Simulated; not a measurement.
**ZnCu2SnSe4 with two functionals, isotropic strain −0.82 %**

The reference is ZnCu$_{2}$SnSe$_{4}$ (space group I-42m, No. 121; a = 5.764 Å, c = 11.521 Å).

(Cell as relaxed with PBE.)

Levels (PAW): PBE (420 eV, no SOC); PBEsol (420 eV, no SOC).

Each level relaxes its own structure.

```tsv
base	PBE	PBEsol
volume per atom	23.92 Å³	22.65 Å³
lattice parameter a	5.764 Å	5.661 Å
band gap	zero	zero
```

Now apply this change: the cell is scaled by 0.9918 in all directions; the atoms relax in the strained cell.

```json
[
 {"quantity": "energy relative to the base (free energy F)", "PBE": "+2.6 meV/atom", "PBEsol": "[?]"},
 {"quantity": "pressure (mean of the normal stresses, compression positive)", "PBE": "1.5 GPa", "PBEsol": "[?]"},
 {"quantity": "band gap", "PBE": "zero", "PBEsol": "[?]"}
]
```

Given the PBE results, estimate those of PBEsol.


- energy relative to the base (free energy F), PBEsol: +3.0 meV/atom
- pressure (mean of the normal stresses, compression positive), PBEsol: 1.7 GPa
- band gap, PBEsol: zero

PBE's energy relative to the base lies 0.3 meV/atom below PBEsol's; PBE's pressure lies 0.27 GPa below PBEsol's; the two agree on the band gap. Neither level is exact; PBEsol is the comparison here, not a measurement.

A case with no gap was solved on a k-mesh chosen for an insulator, which is coarse for it. Stability against distortions was not tested. The final runs are not spin-polarised. A zero or small gap of ZnCu2SnSe4 can be the functional's error rather than a property of the material.
